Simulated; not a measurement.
Start of a relaxation of (PbSe)16/(KCl)2 rock salt (001) superlattice on PbSe:

```yaml
crystal:
  lattice:
    - [4.39734, 0.00000, 0.00000]
    - [0.00000, 4.39734, 0.00000]
    - [0.00000, 0.00000, 56.22035]
  atoms:
    - { symbol: Pb, position: [0.00000, 0.00000, 0.00000] }
    - { symbol: Se, position: [0.50000, 0.50000, 0.00000] }
    - { symbol: Pb, position: [0.50000, 0.50000, 0.05527] }
    - { symbol: Se, position: [0.00000, 0.00000, 0.05527] }
    - { symbol: Pb, position: [0.00000, 0.00000, 0.11054] }
    - { symbol: Se, position: [0.50000, 0.50000, 0.11054] }
    - { symbol: Pb, position: [0.50000, 0.50000, 0.16581] }
    - { symbol: Se, position: [0.00000, 0.00000, 0.16581] }
    - { symbol: Pb, position: [0.00000, 0.00000, 0.22108] }
    - { symbol: Se, position: [0.50000, 0.50000, 0.22108] }
    - { symbol: Pb, position: [0.50000, 0.50000, 0.27635] }
    - { symbol: Se, position: [0.00000, 0.00000, 0.27635] }
    - { symbol: Pb, position: [0.00000, 0.00000, 0.33162] }
    - { symbol: Se, position: [0.50000, 0.50000, 0.33162] }
    - { symbol: Pb, position: [0.50000, 0.50000, 0.38689] }
    - { symbol: Se, position: [0.00000, 0.00000, 0.38689] }
    - { symbol: Pb, position: [0.00000, 0.00000, 0.44216] }
    - { symbol: Se, position: [0.50000, 0.50000, 0.44216] }
    - { symbol: Pb, position: [0.50000, 0.50000, 0.49743] }
    - { symbol: Se, position: [0.00000, 0.00000, 0.49743] }
    - { symbol: Pb, position: [0.00000, 0.00000, 0.55270] }
    - { symbol: Se, position: [0.50000, 0.50000, 0.55270] }
    - { symbol: Pb, position: [0.50000, 0.50000, 0.60797] }
    - { symbol: Se, position: [0.00000, 0.00000, 0.60797] }
    - { symbol: Pb, position: [0.00000, 0.00000, 0.66324] }
    - { symbol: Se, position: [0.50000, 0.50000, 0.66324] }
    - { symbol: Pb, position: [0.50000, 0.50000, 0.71851] }
    - { symbol: Se, position: [0.00000, 0.00000, 0.71851] }
    - { symbol: Pb, position: [0.00000, 0.00000, 0.77378] }
    - { symbol: Se, position: [0.50000, 0.50000, 0.77378] }
    - { symbol: Pb, position: [0.50000, 0.50000, 0.82905] }
    - { symbol: Se, position: [0.00000, 0.00000, 0.82905] }
    - { symbol: K, position: [0.00000, 0.00000, 0.88560] }
    - { symbol: Cl, position: [0.50000, 0.50000, 0.88560] }
    - { symbol: K, position: [0.50000, 0.50000, 0.94344] }
    - { symbol: Cl, position: [0.00000, 0.00000, 0.94344] }
```

These are PBE (plane waves to 420 eV, PAW) values and carry that method's errors. Spin–orbit coupling is left out. Its k-point mesh 7×7×1, Fermi–Dirac width 0.01 eV.

Held fixed: cell quantities a, b, angles; free forces relaxed under 0.02 eV/Å.

Problem. What does it relax into, and how much energy is released?

Solution. The energy falls by 0.081 eV, and the end has space group P4/nmm, which the start had and the run cannot lower.

```yaml
crystal:
  lattice:
    - [4.39734, 0.00000, 0.00000]
    - [0.00000, 4.39734, 0.00000]
    - [0.00000, 0.00000, 56.44534]
  atoms:
    - { symbol: Pb, position: [0.00000, 0.00000, 0.00300] }
    - { symbol: Se, position: [0.50000, 0.50000, 0.00244] }
    - { symbol: Pb, position: [0.50000, 0.50000, 0.05549] }
    - { symbol: Se, position: [0.00000, 0.00000, 0.05566] }
    - { symbol: Pb, position: [0.00000, 0.00000, 0.11225] }
    - { symbol: Se, position: [0.50000, 0.50000, 0.11208] }
    - { symbol: Pb, position: [0.50000, 0.50000, 0.16641] }
    - { symbol: Se, position: [0.00000, 0.00000, 0.16654] }
    - { symbol: Pb, position: [0.00000, 0.00000, 0.22202] }
    - { symbol: Se, position: [0.50000, 0.50000, 0.22195] }
    - { symbol: Pb, position: [0.50000, 0.50000, 0.27687] }
    - { symbol: Se, position: [0.00000, 0.00000, 0.27689] }
    - { symbol: Pb, position: [0.00000, 0.00000, 0.33200] }
    - { symbol: Se, position: [0.50000, 0.50000, 0.33198] }
    - { symbol: Pb, position: [0.50000, 0.50000, 0.38700] }
    - { symbol: Se, position: [0.00000, 0.00000, 0.38700] }
    - { symbol: Pb, position: [0.00000, 0.00000, 0.44205] }
    - { symbol: Se, position: [0.50000, 0.50000, 0.44205] }
    - { symbol: Pb, position: [0.50000, 0.50000, 0.49705] }
    - { symbol: Se, position: [0.00000, 0.00000, 0.49707] }
    - { symbol: Pb, position: [0.00000, 0.00000, 0.55218] }
    - { symbol: Se, position: [0.50000, 0.50000, 0.55215] }
    - { symbol: Pb, position: [0.50000, 0.50000, 0.60703] }
    - { symbol: Se, position: [0.00000, 0.00000, 0.60710] }
    - { symbol: Pb, position: [0.00000, 0.00000, 0.66264] }
    - { symbol: Se, position: [0.50000, 0.50000, 0.66250] }
    - { symbol: Pb, position: [0.50000, 0.50000, 0.71680] }
    - { symbol: Se, position: [0.00000, 0.00000, 0.71697] }
    - { symbol: Pb, position: [0.00000, 0.00000, 0.77356] }
    - { symbol: Se, position: [0.50000, 0.50000, 0.77339] }
    - { symbol: Pb, position: [0.50000, 0.50000, 0.82605] }
    - { symbol: Se, position: [0.00000, 0.00000, 0.82660] }
    - { symbol: K, position: [0.00000, 0.00000, 0.88622] }
    - { symbol: Cl, position: [0.50000, 0.50000, 0.88565] }
    - { symbol: K, position: [0.50000, 0.50000, 0.94283] }
    - { symbol: Cl, position: [0.00000, 0.00000, 0.94339] }
```
